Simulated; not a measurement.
BP (I-4m2), HSE06, rigid bands run with an electronic-structure code: Condition of this run: biaxial stress in (001) of -12 GPa (compression positive) (the target of the relaxation). band gap 1.25 eV, N_c = 1.15e19 cm⁻³ and N_v = 3.74e18 cm⁻³ at 300 K, conductivity masses along y (a = (0.00, 2.34, 2.22) Å; b = (2.34, 0.00, 2.22) Å; c = (2.34, 2.34, 0.00) Å) of 0.228 mₑ (electrons) and 0.263 mₑ (holes). Take k_BT = 0.02585 eV.

**Question.** A film of it is 3 nm thick, with its normal along the direction named. Estimate the confinement energies in an infinite well.

**Answer.** ħ²π²/(2m t²) = 0.376 eV·nm²/(m/mₑ × t²) gives 183 meV for electrons and 159 meV for holes, so the gap would widen to about 1.59 eV. Finite barriers and nonparabolic bands lower this, and with several valleys or bands the heaviest mass along the normal sets the lowest level, not this average.

**Question.** Find the intrinsic carrier density and the intrinsic Fermi level.

**Answer.** n_i = √(N_c N_v) exp(−E_g/2k_BT) = 6.56e18 × exp(−24.18) = 2.1e8 cm⁻³. The level lies (k_BT/2) ln(N_v/N_c) = -15 meV from mid-gap (positive towards the conduction band). Each 0.1 eV added to the gap lowers n_i by a factor of 6.9.

**Question.** What built-in voltage has an abrupt junction with N_A = 1e17 and N_D = 1e17 cm⁻³, all dopants ionised?

**Answer.** V_bi = E_g/e − (k_BT/e) ln(N_c N_v/(N_A N_D)) = 1.25 − 0.02585 × 8.37 = 1.03 V. It follows the computed gap one for one.

Rigid, parabolic bands with the computed gap; masses take one relaxation time for all states. Spin-orbit coupling is left out; where it splits the top of the valence band, N_v and the p-type Seebeck coefficient come out somewhat high without it. Geometry: cell and atoms relaxed with PBEsol.
